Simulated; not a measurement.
Bond-angle distributions (per cent of the angles at each element, bins of 10°) of a relaxed model of amorphous Ga$_{30}$O$_{45}$ at 4.86 g/cm³. The numbers are results of PBE, scalar-relativistic without spin-orbit coupling (plane waves to 420 eV, PAW), not measurements.

Preparation: random packing, a CHGNet melt and quench, and a DFT relaxation. O atoms were pushed apart under 1.9 Å during the dynamics, to hinder bonds among them. The hot cell started wider than the set density and was brought back towards it in steps. It is the lowest in DFT energy of 2 quenches. It is a model cell: composition and starting density were chosen by hand, and all elements were melted together. No dispersion term was used. Its density started from a set value of 4.86 and ended at 4.86 g/cm³. Cooling (nominally 88 K/ps over its main leg) ran many orders faster than in experiment, which tends to leave more defects and strain. A cell of this size samples the disorder only roughly. The volume was held where the preparation left it and the shape relaxed, at a PBE pressure of -1.9 GPa (tension). Stress components on the final sampling reach 2.0 GPa.

Neighbours within Ga-Ga 2.68 Å, Ga-O 2.34 Å, O-O 1.58 Å count as bonded. Two cations that share two anions don't count as bonded, nor two that share one unless they lie closer than Ga-Ga 2.61 Å.

```json
[
 {"angle (°)": "50-60", "at Ga": "0", "at O": "0"},
 {"angle (°)": "60-70", "at Ga": "0", "at O": "0"},
 {"angle (°)": "70-80", "at Ga": "6", "at O": "0"},
 {"angle (°)": "80-90", "at Ga": "13", "at O": "1"},
 {"angle (°)": "90-100", "at Ga": "25", "at O": "12"},
 {"angle (°)": "100-110", "at Ga": "18", "at O": "17"},
 {"angle (°)": "110-120", "at Ga": "16", "at O": "28"},
 {"angle (°)": "120-130", "at Ga": "8", "at O": "28"},
 {"angle (°)": "130-140", "at Ga": "5", "at O": "7"},
 {"angle (°)": "140-150", "at Ga": "2", "at O": "3"},
 {"angle (°)": "150-160", "at Ga": "2", "at O": "2"},
 {"angle (°)": "160-170", "at Ga": "3", "at O": "0"},
 {"angle (°)": "170-180", "at Ga": "2", "at O": "0"}
]
```

They go with these counts of neighbours within the cut-offs, cation contacts included: Ga mean 4.5, most often 4; O mean 3.0, most often 3.
